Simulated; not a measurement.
Antifluorite K2Te was calculated with PBE (PAW).

Settings: plane-wave cutoff 520 eV, scalar-relativistic PAW data made under PBE.

Computed at the level's own relaxed cell.

**Question.** What does this level give for the equilibrium volume per atom and equilibrium lattice constant a?

**Answer.** 
- equilibrium volume per atom: 46.49 Å³/atom
- equilibrium lattice constant a: 8.232 Å

Note: the relaxation could not lower the start's symmetry, so the cell can be a saddle point above a distorted one.

Spin–orbit coupling is not included.
